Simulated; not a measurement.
Results of rVV10 (PAW) for 1T (CdI2-type) CoBr2.

Run with plane-wave cutoff 500 eV, spin-polarised with parallel moments, scalar-relativistic PAW data made under PBE.

Computed at the level's own relaxed cell.

### Question
Predict the equilibrium volume per atom, lattice parameter a and lattice parameter c.

### Answer

equilibrium volume per atom: 24.63 Å³/atom
lattice parameter a: 3.766 Å
lattice parameter c: 6.018 Å

Note: the magnetic order was assumed, not searched for or taken from measurement.

Static lattice: no zero-point or thermal effects.

Cost on a shared machine: about 3 core-minutes (a rough figure).
